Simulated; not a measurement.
Start from PbF$_{2}$ in the fluorite structure (space group Fm-3m, No. 225; a = 6.0007 Å).

Structures relaxed with DFT with PBE, PAW potentials and a 420 eV plane-wave cutoff, spin-orbit coupling left out.

Base:

Simulated powder pattern, Co Kα, λ = 1.79026 Å (kinematic, ideal powder, no thermal factors, no anomalous dispersion; the 8 strongest lines at most, above 2 %, up to 2θ = 90°):

```csv
2θ (°),I/Imax (%),hkl
29.95,100,(111)
34.72,33,(200)
49.91,55,(220)
59.31,48,(311)
62.23,9.7,(222)
73.26,8.9,(400)
81.12,21,(331)
83.69,14,(420)
```

After one change:

Simulated powder pattern, Co Kα, λ = 1.79026 Å (kinematic, ideal powder, no thermal factors, no anomalous dispersion; the 8 strongest lines at most, above 2 %, up to 2θ = 90°):

```json
[
 {"2θ (°)": "31.58", "I/Imax (%)": "100"},
 {"2θ (°)": "36.63", "I/Imax (%)": "33"},
 {"2θ (°)": "52.76", "I/Imax (%)": "53"},
 {"2θ (°)": "62.80", "I/Imax (%)": "47"},
 {"2θ (°)": "65.94", "I/Imax (%)": "9.5"},
 {"2θ (°)": "77.87", "I/Imax (%)": "8.7"},
 {"2θ (°)": "86.44", "I/Imax (%)": "21"},
 {"2θ (°)": "89.27", "I/Imax (%)": "15"}
]
```

### Question
Which of these changes matches the shifts?
(A) pressure 15 GPa
(B) pressure 9 GPa
(C) pressure −2 GPa
(D) pressure 0.9 GPa

### Answer
A, pressure 15 GPa. Its volume per atom is 15.41 Å³ against 18.01 Å³, and its space group is Fm-3m (No. 225).

Load acts through the strain it causes; cell and atoms are relaxed under it. Whether these cells are dynamically stable was not tested. No other phases were tried under pressure.
